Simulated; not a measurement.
The reference is HgSe in the zinc blende structure (space group F-43m, No. 216; a = 6.1332 Å). Axes: x, y, z lie along the cube axes.

Level of theory: PBEsol, spin-orbit coupling left out, earlier PAW set.

Base values:

| Property | Result |
|---|---|
| Volume per atom | 28.84 Å³ |
| Band gap | zero |

The change: uniaxial stress, 0.5 GPa tension along z, with the cell and atoms free to relax against it.

Task: What happens to the volume per atom, band gap and energy relative to the base?

Result: The volume per atom grows by 0.08 Å³ (28.84 Å³ → 28.92 Å³); the band gap stays zero; the energy goes up by 1.0 meV/atom.

A case with no gap was solved on a k-mesh chosen for an insulator, which is coarse for it. Spin-orbit coupling, missing from the scalar runs, can matter with Hg. Load acts through the strain it causes; cell and atoms are relaxed under it. Beyond what the load breaks, stability against distortions was not tested. All final runs are without spin polarisation. The zero gap of unstrained HgSe is a property of the material, a semimetal with inverted bands.
